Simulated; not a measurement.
# How far to go with the plane-wave cutoff: BiTeBr (P3m1, 3 atoms in the cell)

```
CELL_PARAMETERS angstrom
      4.29670     0.00000     0.00000
     -2.14835     3.72105     0.00000
      0.00000     0.00000     6.78735
ATOMIC_POSITIONS crystal
  Bi 0.00000 0.00000 0.01352
  Te 0.33333 0.66667 0.26093
  Br 0.66667 0.33333 0.73292
```

Method: PBEsol, default PAW files made with PBE (plane waves).

Base settings: basis.ecutwfc = 30.9 Ry; kpoints.mp_grid.grid = 7 7 4; hamiltonian.xc = pbesol; hamiltonian.pseudopotentials = {kind: paw} (the program's default PAW files); scf.occupations.method = fermi_dirac; scf.occupations.width = 0.0007 Ry.

The second cell is the first with its lattice scaled by 0.98.

The mesh stays at the base's, so the ladder's end is converged at best in this setting alone.

The first pressure column holds the program's estimate of the finite-basis (Pulay) stress, which hides part of the cutoff error; the other is without it.

Only quantities that move along the ladder and can be compared are tabulated.

The count of work is k-points × plane waves × bands × iterations; it is no time. 

The starting cell comes from a database of computed structures (which also holds hypothetical and non-ambient phases and stackings), without a prior relaxation at this level. Its lattice was rescaled by up to half a per cent. One atom was moved a little off its site on purpose.

| basis.ecutwfc | free energy less the last step's (meV/atom) | energy of the compressed cell less the first (meV/atom) | pressure (GPa) | pressure without the Pulay estimate (GPa) | largest difference of a force vector from the last step's (eV/Å) | count of work / last |
|---|---|---|---|---|---|---|
| 10.7 Ry | 48395.38 | 142.10 | -3.63 | -787.11 | 0.240 | 0.072 |
| 12.5 Ry | 18951.17 | -295.46 | 0.20 | -373.99 | 0.101 | 0.078 |
| 14 Ry | 8379.86 | -9.75 | -3.19 | -190.16 | 0.602 | 0.091 |
| 15.4 Ry | 3897.70 | 4.85 | -0.24 | -99.98 | 0.019 | 0.11 |
| 16.9 Ry | 1646.23 | 13.86 | -0.28 | -48.45 | 0.137 | 0.11 |
| 18.4 Ry | 666.60 | 10.93 | -0.30 | -22.81 | 0.078 | 0.12 |
| 21.7 Ry | 72.05 | 11.48 | -0.42 | -3.80 | 0.004 | 0.16 |
| 24.6 Ry | 7.56 | 12.13 | -0.42 | -0.83 | 0.001 | 0.19 |
| 27.9 Ry | 1.87 | 11.98 | -0.42 | -0.44 | 0.001 | 0.23 |
| 30.9 Ry | 1.25 | 11.95 | -0.42 | -0.45 | 0.001 | 0.27 |
| 33.8 Ry | 0.61 | 11.94 | -0.43 | -0.44 | 0.000 | 0.31 |
| 37.1 Ry | 0.28 | 11.92 | -0.43 | -0.43 | 0.000 | 0.36 |
| 41.5 Ry | 0.18 | 11.92 | -0.43 | -0.43 | 0.000 | 0.42 |
| 46.3 Ry | 0.11 | 11.92 | -0.43 | -0.43 | 0.000 | 0.50 |
| 54 Ry | 0.07 | 11.91 | -0.43 | -0.43 | 0.000 | 0.63 |
| 61.7 Ry | 0.03 | 11.91 | -0.43 | -0.43 | 0.000 | 0.76 |
| 74.2 Ry | 0.00 | 11.91 | -0.43 | -0.43 | 0.000 | 1.0 |

Coarsest basis.ecutwfc that holds the energy of the compressed cell less the first within 0.2 meV/atom of the last step, with all finer ones: 27.9 Ry, at 0.23 of the last step's count of work; the step before is off by 0.22 meV/atom.

Coarsest basis.ecutwfc that holds the free energy within 5 meV/atom of the last step, with all finer ones: 27.9 Ry, at 0.23 of the last step's count of work; the step before is off by 7.6 meV/atom.

Coarsest basis.ecutwfc that holds the pressure without the Pulay estimate within 0.2 GPa of the last step, with all finer ones: 27.9 Ry, at 0.23 of the last step's count of work; the step before is off by 0.41 GPa.

The energy difference between the two cells stays within 1 meV/atom of the last step's from 18.4 Ry on, the total only from 33.8 Ry on: much of the error is common to both cells and cancels.

At the lowest cutoff the pressure without the Pulay estimate lies 787 GPa under the last step's, the usual sign of Pulay stress in an incomplete plane-wave basis.

Keys are those of the program.
